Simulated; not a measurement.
The parent structure is PtS (space group P4_2/mmc, No. 131; a = 3.4751 Å, c = 6.0673 Å). Axes: x, y, z lie along a, b, c of the conventional cell.

Level of theory: Kohn–Sham DFT with the PBEsol functional, run with PAW and 420 eV plane waves, no spin-orbit coupling.

Base values:

The shortest interatomic distance comes out as 2.306 Å.

One thing is altered: uniaxial strain ε_zz = +1.80 %, all other strain components held at zero; the atoms relax in the strained cell.

**Question.** How does this affect the energy relative to the base?

**Answer.** The energy increases by 5.9 meV/atom.

**Question.** Predict the new shortest interatomic distance.

**Answer.** The shortest interatomic distance increases by 0.0180 Å to 2.325 Å.

**Question.** How does this affect the stress?

**Answer.** The stress (xx, yy, zz, yz, xz, xy; compression positive) amounts to (-2.34, -2.34, -5.60, 0.00, 0.00, 0.00) GPa.

No phonon test of stability was made.
